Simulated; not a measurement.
Results of rVV10 (plane waves, PAW) for spinel ZnAl2O4.

The input as run:

Input:
```yaml
crystal:
  lattice:
    - [0.0, 4.0937935806, 4.0937935806]
    - [4.0937935806, 0.0, 4.0937935806]
    - [4.0937935806, 4.0937935806, 0.0]
  atoms:
    - { symbol: Al, position: [0.625, 0.125, 0.625] }
    - { symbol: Al, position: [0.125, 0.625, 0.625] }
    - { symbol: Al, position: [0.625, 0.625, 0.125] }
    - { symbol: Al, position: [0.625, 0.625, 0.625] }
    - { symbol: Zn, position: [0.0, 0.0, 0.0] }
    - { symbol: Zn, position: [0.25, 0.25, 0.25] }
    - { symbol: O, position: [0.3894411509, 0.8316765474, 0.3894411509] }
    - { symbol: O, position: [0.4183234526, 0.8605588491, 0.8605588491] }
    - { symbol: O, position: [0.3894411509, 0.3894411509, 0.8316765474] }
    - { symbol: O, position: [0.8605588491, 0.4183234526, 0.8605588491] }
    - { symbol: O, position: [0.3894411509, 0.3894411509, 0.3894411509] }
    - { symbol: O, position: [0.8605588491, 0.8605588491, 0.8605588491] }
    - { symbol: O, position: [0.8316765474, 0.3894411509, 0.3894411509] }
    - { symbol: O, position: [0.8605588491, 0.8605588491, 0.4183234526] }
basis:
  ecutwfc: 520
  ecutrho_ratio: 4
  xc_grid: 2
kpoints:
  mp_grid: { grid: [8, 8, 8] }
  band_path:
    path:
      - [0.0, 0.0, 0.0]
      - [0.071429, 0.0, 0.071429]
      - [0.142857, 0.0, 0.142857]
      - [0.214286, 0.0, 0.214286]
      - [0.285714, 0.0, 0.285714]
      - [0.357143, 0.0, 0.357143]
      - [0.428571, 0.0, 0.428571]
      - [0.5, 0.0, 0.5]
      - [0.5625, 0.125, 0.5625]
      - [0.625, 0.25, 0.625]
      - [0.375, 0.375, 0.75]
      - [0.328125, 0.328125, 0.65625]
      - [0.28125, 0.28125, 0.5625]
      - [0.234375, 0.234375, 0.46875]
      - [0.1875, 0.1875, 0.375]
      - [0.140625, 0.140625, 0.28125]
      - [0.09375, 0.09375, 0.1875]
      - [0.046875, 0.046875, 0.09375]
      - [0.083333, 0.083333, 0.083333]
      - [0.166667, 0.166667, 0.166667]
      - [0.25, 0.25, 0.25]
      - [0.333333, 0.333333, 0.333333]
      - [0.416667, 0.416667, 0.416667]
      - [0.5, 0.5, 0.5]
      - [0.5, 0.45, 0.55]
      - [0.5, 0.4, 0.6]
      - [0.5, 0.35, 0.65]
      - [0.5, 0.3, 0.7]
      - [0.5, 0.25, 0.75]
      - [0.5, 0.166667, 0.666667]
      - [0.5, 0.083333, 0.583333]
    npoints: 1
hamiltonian:
  xc: { exchange: rpw86, correlation: pbe }
  dispersion: rvv10
  pseudopotentials: { kind: paw }
scf:
  occupations: { method: fermi_dirac, width: 0.01 }
  convergence: { dr2_threshold: 0.0000000014 }
output:
  forces: true
  stress: true
  eigenvalues: true
  write_bands: true
```

The run printed, among other lines:

```
Crystal: 14 atoms, lattice volume = 137.217 Å³
Basis set: ecut = 520 eV, 3695 PW (Γ), exchange–correlation on 90×90×90 points (8 copies of the dense FFT grid, shifted against one another)
Bands: 56, of which v1, the nominal top of the filled ones, is band 42 counted from 1 (41 counted from 0)
Symmetry: 48 space group operations
Space group: Fd-3m (ITA 227), of the structure as read, at distance tolerance 5.2e-5 Å
k-points: 29 of 512
Functional: x = rpw86, c = pbe(β = 0.06672455060314922) + rvv10(b = 6.3, C = 0.0093)
SCF iter   1: F=—  HF=-13477.488798 eV  |F-HF|=—  |Δ(HF+E_count)|=         —  Δρ=1.49e-2  dr2=1.57e-1
SCF iter   2: F=—  HF=-13477.433931 eV  |F-HF|=—  |Δ(HF+E_count)|=   5.49e-2  Δρ=3.23e-3  dr2=1.54e-2
  ...
SCF iter   7: F=—  HF=-13477.426078 eV  |F-HF|=—  |Δ(HF+E_count)|=   8.79e-5  Δρ=5.02e-6  dr2=3.24e-8
SCF iter   8: F=-13477.426078 eV  HF=-13477.426078 eV  |F-HF|=6.29e-10  |Δ(HF+E_count)|=   1.68e-9  Δρ=1.02e-6  dr2=6.03e-10
SCF 1 converged in 8 iterations: F = -13477.426078 eV  dr2 = 6.03e-10
SCF converged after 8 iterations
Free energy (F): -13477.426078 eV
Internal energy: -13477.426078 eV  (E = F + TS)
E sigma→0 (E₀):  -13477.426078 eV
Fermi energy:    8.897844 eV
--- Forces (eV/Å), atoms counted from 1 ---
  atom   1  Al    -0.00000000     0.00000000    -0.00000000
  atom   2  Al    -0.00000000     0.00000000    -0.00000000
  atom   3  Al    -0.00000000     0.00000000     0.00000000
  atom   4  Al     0.00000000     0.00000000     0.00000000
  atom   5  Zn    -0.00000000     0.00000000     0.00000000
  atom   6  Zn     0.00000000     0.00000000    -0.00000000
  atom   7  O      0.00012007    -0.00012007     0.00012007
  atom   8  O      0.00012007    -0.00012007    -0.00012007
  atom   9  O      0.00012007     0.00012007    -0.00012007
  atom  10  O     -0.00012007     0.00012007    -0.00012007
  atom  11  O     -0.00012007    -0.00012007    -0.00012007
  atom  12  O      0.00012007     0.00012007     0.00012007
  atom  13  O     -0.00012007     0.00012007     0.00012007
  atom  14  O     -0.00012007    -0.00012007     0.00012007
--- Stress (GPa, compression-positive) ---
        0.000396      -0.000000       0.000000
       -0.000000       0.000396       0.000000
        0.000000       0.000000       0.000396
  P = ⅓ Tr σ = 0.0004 GPa (0.004 kbar)
```

The PAW data were made under PBE.
